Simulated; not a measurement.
Functionals compared on the (0001) surface of 4H silicon carbide, Si-terminated, I on every top atom (bottom of the slab: 1 H on 1 bottom site), in the program (plane waves, PAW). The structure was relaxed with PBE; the other rows are single points on it. Cutoff 420 eV (500 eV for r2SCAN).

Set-up: 10 atoms, 11.9 Å thick at the start with caps and adatoms (thin: gaps and levels are the slab's own); mesh 10x10x1; 0.025 eV smearing; dipole correction on; 2 atoms held, the rest relaxed; start symmetry kept, larger cells not searched; no spin (no spin-polarised run to compare, though such a face may carry moments), no spin-orbit, no U. The slab shows no gap on its mesh. It is one candidate, not shown to be the stable structure of the face. These notes are the PBE run's.

| functional | work function of the top face (eV) | rough cost of the single point |
|---|---|---|
| PBE | 2.14 | – |
| r2SCAN | ___ | about 24 core-seconds (a rough figure) |

Fill in the missing entries.


- r2SCAN, work function of the top face (eV): 2.20

The program is a quantum-chemistry and plane-wave code.
